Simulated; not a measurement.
Functionals compared on the (111) surface of rock-salt TaC in its 1x1 cell (cut with top plane C, bottom plane C), outermost plane spacing 1.29 Å in the ideal cut (one of several cuts of this face), with 1 C a cell over the bulk's ratio, in the program (plane waves, PAW). The structure was relaxed with PBE; the other rows are single points on it. Cutoff 420 eV (500 eV for r2SCAN).

Model: 9-atom slab, C5Ta4, 10.3 Å thick at the start (thin: gaps and levels are the slab's own), 14x14x1 mesh, Fermi-Dirac 0.1 eV, dipole correction, all atoms relaxed; start symmetry kept, larger cells not searched; no spin, no spin-orbit, no U. These notes are the PBE run's.

| functional | work function of the top face (eV) | rough cost of the single point |
|---|---|---|
| PBE | 7.07 | – |
| LDA | 7.34 | around 11 core-seconds (rough) |
| PBEsol | (withheld) | very roughly 12 core-seconds |
| RPBE | 6.96 | very roughly 13 core-seconds |
| r2SCAN | 7.29 | roughly 23 core-seconds |

Task: Fill in the missing entries.

Result: 
- PBEsol, work function of the top face (eV): 7.14

The program is a quantum-chemistry and plane-wave code.
